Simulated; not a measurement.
A zone-centre phonon calculation of CaMg₂ in a hypothetical layered structure (P-6m2, 6 atoms in the cell), not the known C14 Laves phase, with the program.

Level of theory: LDA (PW92), PAW files made with PBE (plane waves).

```
CELL_PARAMETERS angstrom
      3.47284     0.00000     0.00000
     -1.73642     3.00757     0.00000
      0.00000     0.00000    16.63600
ATOMIC_POSITIONS crystal
  Ca 0.00000 0.00000 0.32739
  Ca 0.00000 0.00000 0.67261
  Mg 0.00000 0.00000 0.00000
  Mg 0.66667 0.33333 0.15500
  Mg 0.66667 0.33333 0.84500
  Mg 0.66667 0.33333 0.50000
```

Reference input (self-consistent single point, DFT, PBEsol, plane waves, PAW files made with PBE): basis.ecutwfc = 420 eV; kpoints.mp_grid.grid = 8 8 2; hamiltonian.xc = pbesol; hamiltonian.pseudopotentials = {kind: paw} (the program's default PAW files); scf.occupations.method = fermi_dirac; scf.occupations.width = 0.1 eV. This run's input differs from it in these lines:

Input:
```diff
@@ -18,3 +18,3 @@
 hamiltonian:
-  xc: pbesol
+  xc: lda
   pseudopotentials: { paw: { folder: ./paw }, kind: paw }
@@ -22,6 +22,4 @@
   occupations: { method: fermi_dirac, width: 0.1 }
-output:
-  forces: true
-  eigenvalues: true
-  stress: true
+phonons:
+  method: dfpt
```

Output, abridged:

```
SCF iter   1: F=—  HF=-11158.682887 eV  |F-HF|=—  |Δ(HF+E_count)|=         —  Δρ=5.52e-2  dr2=1.58e2  ethr=3.10e-3  ⟨swp⟩=9.6  Hψ=7395  notcnv=0
all-band conjugate gradients solve this SCF's bands
preconditioner: auto → Kerker (q_TF=auto, 2.285 Å⁻¹)
SCF iter   2: F=—  HF=-11153.384389 eV  |F-HF|=—  |Δ(HF+E_count)|=    5.30e0  Δρ=2.56e-2  dr2=4.98e1  ethr=3.10e-3  ⟨swp⟩=3.9  Hψ=2816  notcnv=0
   [... lines left out ...]
SCF iter  11: F=—  HF=-11151.271821 eV  |F-HF|=—  |Δ(HF+E_count)|=   4.12e-9  Δρ=5.54e-7  dr2=4.60e-9  ethr=1.98e-10  ⟨swp⟩=2.1  Hψ=1721  notcnv=0
SCF iter  12: F=—  HF=-11151.271821 eV  |F-HF|=—  |Δ(HF+E_count)|=  2.22e-10  Δρ=2.18e-7  dr2=1.46e-10  ethr=7.67e-12  ⟨swp⟩=1.9  Hψ=1805  notcnv=0
SCF iter  13: F=—  HF=-11151.271821 eV  |F-HF|=—  |Δ(HF+E_count)|=  1.82e-12  Δρ=7.14e-8  dr2=1.28e-11  ethr=1.00e-12  ⟨swp⟩=2.3  Hψ=2817  notcnv=0
SCF iter  14: F=-11151.271821 eV  HF=-11151.271821 eV  |F-HF|=1.82e-12  |Δ(HF+E_count)|=  6.55e-11  Δρ=2.06e-8  dr2=1.54e-12  ethr=1.00e-12  ⟨swp⟩=8.2  Hψ=7483  notcnv=0
SCF 1 converged in 14 iterations: F = -11151.271821 eV  dr2 = 1.54e-12
DFPT response loops at Γ: preconditioner auto → Kerker (q_TF=auto, 2.285 Å⁻¹) (partly filled bands, converged f_vac=0.000) …
Free energy (F): -11151.271821 eV
Internal energy: -11151.135272 eV  (E = F + TS)
E sigma→0 (E₀):  -11151.203546 eV
Entropy (-TS):   -0.136549 eV (-22.758 meV/atom)
Fermi energy:    5.056984 eV
--- Phonons (Γ-DFPT): 8 representative perturbations + reference, on 42 of 128 k-points (Σ response iterations 24) ---
  k mesh reduced under 2 symmetry operations, with k and −k counted as one. Each operation leaves every solved perturbation unchanged …
  ASR residual: 6.452e-4 → 0.000e0 eV/Å²; symmetrization residual: 1.131e-5 eV/Å²
  ASR residual per site (eV/Å²): 6.45e-4 6.45e-4 1.10e-5 4.60e-5 4.60e-5 2.18e-5
  Γ frequencies (cm⁻¹): 0.00 0.00 0.00 46.85 46.85 54.50 54.50 88.16 88.16 93.65 93.65 98.24 105.98 105.98 108.75 165.00 167.50 185.07
  non-analytic LO–TO correction: not included (Born effective charges unavailable; polar crystals: no LO–TO splitting at Γ)
```

The run converged in 14 iterations. 

Summary of the result:
Free energy E − TS (on the zero of these files): -11151.2718 eV
Fermi level (on the code's own zero): 5.06 eV
Zone-centre frequencies (cm⁻¹; negative means imaginary): 0, 0, 0, 47, 47, 54, 54, 88, 88, 94, 94, 98, 106, 106, 109, 165, 168, 185

The starting cell comes from a database of computed structures (which also holds hypothetical and non-ambient phases and stackings), without a prior relaxation at this level. Its lattice was rescaled by a random factor within 2.5 % of one.

Cost on one core of a shared machine: roughly 2 min.
